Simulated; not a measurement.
## MgO, response to strain

Base system: MgO in the rock salt structure (space group Fm-3m, No. 225; a = 4.254 Å). Axes: x, y, z lie along the cube axes.

Strains are applied to the cell and any free atomic positions relax.

All numbers come from PBE, no SOC.

```
uniaxial strain ε_zz (%)  band gap (eV)
------------------------  -------------
0                                  4.46
1.5                                4.30
2                                     ?
2.5                                4.20
3                                  4.15
```

### Question
Fit E_g = E₀ + Dε (ε in %) to the rows shown and predict the withheld row.

### Answer
Least squares on the printed values gives E₀ = 4.46 eV, D = -103 meV per % of strain (largest residual 0.00 eV); this predicts 4.25 eV, and the run gives 4.25 eV, in agreement.

No phonon test of stability was made.
